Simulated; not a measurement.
V_Co in CoSi (P2_13) (start: the Co site; 64-site cell, 4×4×4 shifted sampling), Si-rich (Δμ(Co) = -1.02 eV, bounded by fluorite-type CoSi2; only phases computed here count, gases as isolated molecules at 0 K). The numbers are results of PBE, PAW (plane waves to 420 eV), not measurements. In charge state 0 (not spin-polarised) the formation energy is 0.41 eV. The crystal has 4.60 × 10^22 Co sites per cm³.

Q: Estimate the equilibrium concentration at 900 K in the dilute limit, leaving out vibrational entropy and degeneracy.

A: kT = 0.0776 eV; c = N exp(−E_f / kT) = 4.60 × 10^22 × exp(−5.3) ≈ 2 × 10^20 cm^-3. An error of 0.2 eV in E_f moves this by a factor of 13.
